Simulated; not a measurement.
**A direct hop of interstitial Zn in zinc-blende GaAs, charge state +2**

Defect migration in zinc-blende GaAs: interstitial Zn, charge state +2. These are PBE, PAW (plane waves to 420 eV) values and carry that method's errors.

Cell of 64 host sites held at the relaxed PBE lattice; one k-point at (0.250, 0.250, 0.250); Fermi-Dirac width 0.05 eV, spin-restricted; finite-size errors left in. No zero-point or tunnelling terms. PBE gaps are too small, and in this host the defect's levels may merge with the bands. The charge state is imposed; whether it is stable for some Fermi level was not computed. Sites that were not tried may lie lower.

Barriers: single points on a 2×2×2 k-point mesh shifted by half a step at the bands' geometries.

| Route | Start site over the lowest site run (eV) | Hop (Å) | Forward barrier (eV) | Backward barrier (eV) | Neighbours at the start | Neighbours at the saddle | Saddle order | Forward, on the band's own sampling (eV) |
|---|---|---|---|---|---|---|---|---|
| a direct jump of one Zn atom | 0.00 | 4.05 | 0.40 | 0.40 | 4 As at 2.54; 6 Ga at 2.96 Å | As at 2.60, 2 As at 2.61, As at 3.25, 2 As at 3.27; Ga at 2.58, 2 Ga at 2.60, Ga at 3.06 Å | first order | 0.39 |

Paths come from CI-NEB runs.  

The whole set of runs took roughly 7 core-hours.
